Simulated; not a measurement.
Input for HgSe 7H (hcccchc) (a stacking that need not occur in nature):

Input:
```yaml
crystal:
  lattice:
    - [4.426546407, 0.0, 0.0]
    - [-2.213273204, 3.833501639, -0.000000019]
    - [0.0, -0.000000127, 25.29981996]
  atoms:
    - { symbol: Hg, position: [0.0, 0.0, 0.0] }
    - { symbol: Se, position: [0.0, 0.0, 0.1071429] }
    - { symbol: Hg, position: [0.6666667, 1.3333333, 0.1428571] }
    - { symbol: Se, position: [0.6666667, 1.3333333, 0.25] }
    - { symbol: Hg, position: [0.3333333, 0.6666667, 0.2857143] }
    - { symbol: Se, position: [0.3333333, 0.6666667, 0.3928571] }
    - { symbol: Hg, position: [0.0, 0.0, 0.4285714] }
    - { symbol: Se, position: [0.0, 0.0, 0.5357143] }
    - { symbol: Hg, position: [0.6666667, 1.3333333, 0.5714286] }
    - { symbol: Se, position: [0.6666667, 1.3333333, 0.6785714] }
    - { symbol: Hg, position: [0.3333333, 0.6666667, 0.7142857] }
    - { symbol: Se, position: [0.3333333, 0.6666667, 0.8214286] }
    - { symbol: Hg, position: [0.6666667, 1.3333333, 0.8571429] }
    - { symbol: Se, position: [0.6666667, 1.3333333, 0.9642857] }
basis:
  ecutwfc: 420
  ecutrho_ratio: 4
  xc_grid: 2
kpoints:
  mp_grid: { grid: [12, 12, 2] }
hamiltonian:
  xc: pbe
  dispersion: none
  pseudopotentials: { kind: paw }
scf:
  n_extra_bands: 19
  occupations: { method: fermi_dirac, width: 0.01 }
output:
  forces: true
  stress: true
  eigenstates:
    kpoints:
      - [0, 0, 0]
      - [0.5, 0, 0]
      - [0.5, 0, 0.5]
    e_range: [-4.0, 6.0]
    localisation: true
relax:
  f_tol: 0.01
  max_steps: 60
  cell: { stress_tol: 0.03 }
```

Calculation: PBE (plane waves to 420 eV, PAW). Scalar-relativistic, without spin–orbit coupling. Its k-point mesh 12×12×2, Fermi–Dirac width 0.01 eV.

Question: What does the end of the output print (band table and long remarks left out, numbers rounded to eight decimals)?

Answer: 
```
SCF converged after 5 iterations
Free energy (F): -134980.693071 eV
Harris-Foulkes:  -134980.693071 eV  (|F-HF|=0.00e0)
Internal energy: -134980.692933 eV  (E = F + TS)
E sigma→0 (E₀):  -134980.693002 eV
Entropy (-TS):   -0.000138 eV (-0.010 meV/atom)
Fermi energy:    7.482462 eV
--- Per-component energies (eV) ---
  E_band       = -6361.174812
  E_kinetic    = 5041.370863
  E_local      = -41881.741914  (includes V_loc(G=0)·N_el)
  E_nonlocal   = -3655.214590
  E_hartree    = 19101.601375
  E_xc         = -2264.230149
  E_vxc        = -2512.267254  (∫ρ·V_xc dr)
  E_paw        = -82991.720153  (= ΣΔE_a)
  E_vpaw       = -1556.526994  (= ΣTr[D̂ρ^β])
  E_aug_tail   = 0.002312  (compensation charges beyond the density's cutoff)
  E_ewald      = -28330.760677
  E_smearing   = -0.000138  (= −TS)
  E_closure    = 0.000000  (closes the sum)
  Σ components = -134980.693071   (vs F -134980.693071, Δ=0.00e0)
--- Forces (eV/Å), atoms counted from 1 ---
  atom   1  Hg     0.00000000     0.00000000    -0.00174370
  atom   2  Se     0.00000000    0.00000000     0.00097896
  atom   3  Hg    0.00000000     0.00000000    -0.00261747
  atom   4  Se     0.00000000    0.00000000     0.00246673
  atom   5  Hg    0.00000000     0.00000000    -0.00210479
  atom   6  Se     0.00000000    0.00000000     0.00215288
  atom   7  Hg    0.00000000     0.00000000    -0.00222912
  atom   8  Se     0.00000000    0.00000000     0.00223397
  atom   9  Hg    0.00000000     0.00000000    -0.00250685
  atom  10  Se     0.00000000    0.00000000     0.00343866
  atom  11  Hg     0.00000000     0.00000000    -0.00191049
  atom  12  Se    0.00000000    0.00000000     0.00110958
  atom  13  Hg     0.00000000     0.00000000    -0.00289418
  atom  14  Se    0.00000000    0.00000000     0.00362586
  max |Σ_I F_I| component: 1.27e-8 eV/Å
--- Stress (GPa, compression-positive) ---
       -0.004680       0.000000      0.000000
        0.000000      -0.004680      0.000000
       0.000000      0.000000       0.006468
  P = ⅓ Tr σ = -0.0010 GPa (-0.010 kbar)
--- Relaxed structure (3 steps of the walk, 3 accepted, 1 SCFs on fresh bases) ---
  F+E_penalty+E_count = -134980.69307054 eV   max|allowed force component| = 3.626e-3 eV/Å   (the final SCF, on the basis selected at the relaxed cell)
  cell:  # Å, volume = 429.4922 Å³
    - [4.42599732, 0.0, 0.0]
    - [-2.21299866, 3.83302612, 0.0]
    - [0.0, 0.0, 25.31642539]
  atoms:
    - { symbol: Hg, position: [0.0, 0.0, -1.93933593e-5] }
    - { symbol: Se, position: [0.0, 0.0, 0.10735972] }
    - { symbol: Hg, position: [0.66666667, 1.33333333, 0.14302965] }
    - { symbol: Se, position: [0.66666667, 1.33333333, 0.25009199] }
    - { symbol: Hg, position: [0.33333333, 0.66666667, 0.28575804] }
    - { symbol: Se, position: [0.33333333, 0.66666667, 0.39286813] }
    - { symbol: Hg, position: [0.0, 0.0, 0.42852698] }
    - { symbol: Se, position: [0.0, 0.0, 0.53563950] }
    - { symbol: Hg, position: [0.66666667, 1.33333333, 0.57129213] }
    - { symbol: Se, position: [0.66666667, 1.33333333, 0.67839334] }
    - { symbol: Hg, position: [0.33333333, 0.66666667, 0.71413357] }
    - { symbol: Se, position: [0.33333333, 0.66666667, 0.82151523] }
    - { symbol: Hg, position: [0.66666667, 1.33333333, 0.85717889] }
    - { symbol: Se, position: [0.66666667, 1.33333333, 0.96423221] }
```

Cost: around 8 core-minutes (rough).
